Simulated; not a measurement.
Consider a 16-atom cell of (Mg,Zn)Te started in the wurtzite structure, site fractions Mg 0.125, Zn 0.875, short-range order -0.14 among the nearest mixed sites (0 is random, a negative value favours unlike neighbours), space group Cm at the end. Its start:

```yaml
crystal:
  lattice:
    - [-4.39338, -0.00048, -7.26470]
    - [4.39338, -0.00048, -7.26470]
    - [4.39338, -7.61026, -0.00050]
  atoms:
    - { symbol: Zn, position: [0.91381, 0.57924, 0.33457] }
    - { symbol: Mg, position: [0.41343, 0.07930, 0.33413] }
    - { symbol: Zn, position: [0.91494, 0.58145, 0.83236] }
    - { symbol: Zn, position: [0.41381, 0.08258, 0.83236] }
    - { symbol: Zn, position: [0.82928, 0.16793, 0.16391] }
    - { symbol: Zn, position: [0.33184, 0.66537, 0.16391] }
    - { symbol: Zn, position: [0.83469, 0.16606, 0.66863] }
    - { symbol: Zn, position: [0.33141, 0.66139, 0.67002] }
    - { symbol: Te, position: [0.72825, 0.39450, 0.33375] }
    - { symbol: Te, position: [0.22206, 0.88741, 0.33465] }
    - { symbol: Te, position: [0.72865, 0.39789, 0.83256] }
    - { symbol: Te, position: [0.23044, 0.89610, 0.83256] }
    - { symbol: Te, position: [0.13757, 0.48978, 0.16185] }
    - { symbol: Te, position: [0.65163, 0.97572, 0.16185] }
    - { symbol: Te, position: [0.14455, 0.47783, 0.66672] }
    - { symbol: Te, position: [0.65361, 0.97745, 0.67617] }
```

Methods: PBE (plane waves to 420 eV, PAW); PBE with spin-orbit coupling (plane waves to 420 eV, PAW); HSE06 (plane waves to 420 eV, PAW). Geometries and values that name no level are of the first. Values not marked SOC have no spin–orbit coupling. Its k-point mesh 5×5×4, Fermi–Dirac width 0.01 eV. HSE06 ran on meshes of its own (3×3×3); its edges and gaps are taken over the mesh and over extra points off it, mostly where PBE has its edges.

### Question
Predict the alloy's volume, bond lengths and gap.

### Answer
```
Property                                                                                         Result
---------------------------------------------------------  --------------------------------------------
volume per atom                                                                                30.12 Å³
Te–Zn bonds (within 1.22 times the sum of covalent radii)  2.684 Å on average, from 2.666 to 2.699 (28)
Mg–Te bonds (within 1.22 times the sum of covalent radii)   2.776 Å on average, from 2.772 to 2.788 (4)
PBE gap over the mesh and listed points off it                                                  1.15 eV
HSE06 gap (3×3×3 mesh)                                                                          2.12 eV
PBE+SOC gap over the mesh and listed points off it                                              0.88 eV
```
